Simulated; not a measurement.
# Migration barriers: interstitial I in silicon, charge state -1

Defect: interstitial I in silicon, charge state -1. These are PBE, PAW (plane waves to 420 eV) values and carry that method's errors.

Settings: 64 host sites, the relaxed PBE lattice, a 2×2×2 k-point mesh shifted by half a step, smearing 0.01 eV, spin-restricted, no image-charge correction. Static, classical nuclei. Spin-orbit coupling is left out. The charge state is imposed; whether it is stable for some Fermi level was not computed. Sites that were not tried may lie lower.

```
Route                                       Start site over the lowest site run (eV)  Hop (Å)  Forward barrier (eV)  Backward barrier (eV)                                                  Neighbours at the start   Neighbours at the saddle                        Saddle order
------------------------------------------  ----------------------------------------  -------  --------------------  ---------------------  -----------------------------------------------------------------------  -------------------------  ----------------------------------
a concerted move, in which Si travels most                                      0.00     2.12                  1.18                   1.18  I at 2.64; Si at 2.33, Si at 2.36, Si at 2.44, Si at 2.90, Si at 3.02 Å  I at 2.43; 2 Si at 2.26 Å  not checked, on a symmetry element
```

In the hop shown, I and the Si that travels most share one lattice site and turn about it, so repeating this hop alone does not carry I through the crystal: its barrier is one for reorientation, not for long-range diffusion. Paths come from nudged elastic bands with a climbing image.  A band can be held on a symmetry element, so unchecked saddle points there may be too high. A further band (a concerted move, in which I travels most, 2.33 Å) gave 1.17 eV forward on its own sampling, 1.17 eV above the lowest site run, but it passes through another well, so it is not taken as a result.
